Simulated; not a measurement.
Migration barriers of vacancies in chalcogenides: PBE bands (plane waves to 420 eV, PAW, climbing-image NEB) beside the CHGNet universal potential on its own band (it has no charge state). Forward barriers of single hops from the lowest site run, static nuclei, no finite-size correction. The rows are a random draw from the bands that converged and passed our checks of state and shape. Saddle orders were checked for a part of the study's bands only and are not shown. Vacancies start on their lattice site; split forms were not set up. Charge states are imposed. Spin-orbit coupling is left out.

```json
[
 {"Defect": "Cu vacancy in kesterite Cu2ZnSnS4, charge -1", "Route": "a nearby Cu jumps into the vacancy", "Hop (Å), direction in the unit cell": "3.79 along (0.00, -0.49, -0.25)", "End over start, densest mesh run (eV)": "0.01", "Cell and PBE mesh": "64 sites, one k-point at (0.250, 0.250, 0.250)", "CHGNet k-points": "none", "PBE (eV)": "1.04"},
 {"Defect": "Pb vacancy in rock-salt PbS, charge -2", "Route": "a nearby Pb jumps into the vacancy", "Hop (Å), direction in the unit cell": "4.00 along (0.00, -0.47, -0.47)", "End over start, densest mesh run (eV)": "0.00", "Cell and PBE mesh": "64 sites, one k-point at (0.250, 0.250, 0.250)", "CHGNet k-points": "none", "PBE (eV)": "1.27"},
 {"Defect": "Zn vacancy in zinc-blende ZnS, charge -2", "Route": "a nearby Zn jumps into the vacancy", "Hop (Å), direction in the unit cell": "3.70 along (0.00, 0.48, -0.48)", "End over start, densest mesh run (eV)": "0.00", "Cell and PBE mesh": "64 sites, Γ", "CHGNet k-points": "none", "PBE (eV)": "1.28"},
 {"Defect": "S vacancy in monolayer 1H WS2, charge 0", "Route": "a nearby S jumps into the vacancy", "Hop (Å), direction in the unit cell": "3.01 along (-0.95, 0.00, 0.00)", "End over start, densest mesh run (eV)": "0.00", "Cell and PBE mesh": "48 sites, Γ", "CHGNet k-points": "none", "PBE (eV)": "2.87"},
 {"Defect": "S vacancy in monolayer 1H MoS2, charge 0", "Route": "a nearby S jumps into the vacancy", "Hop (Å), direction in the unit cell": "3.02 along (-0.95, 0.00, 0.00)", "End over start, densest mesh run (eV)": "0.00", "Cell and PBE mesh": "48 sites, Γ", "CHGNet k-points": "none", "PBE (eV)": "2.37"},
 {"Defect": "Se vacancy in zinc-blende ZnSe, charge +2", "Route": "a nearby Se jumps into the vacancy", "Hop (Å), direction in the unit cell": "4.12 along (0.00, -0.51, -0.51)", "End over start, densest mesh run (eV)": "0.00", "Cell and PBE mesh": "64 sites, one k-point at (0.250, 0.250, 0.250)", "CHGNet k-points": "none", "PBE (eV)": "1.50"}
]
```

### Question
What does CHGNet give for each row, and how does it differ from PBE over these rows?

### Answer
In the order of the rows: 0.64, 0.37, 0.94, 0.99, 1.11, 0.98 eV. Against PBE it lies higher in 0 of 6 rows and lower in 6 (differences over 0.07 eV). The mean difference is -0.88 eV (median -0.71) and the mean size 0.88 eV; the largest, -1.88 eV, is in row 4.
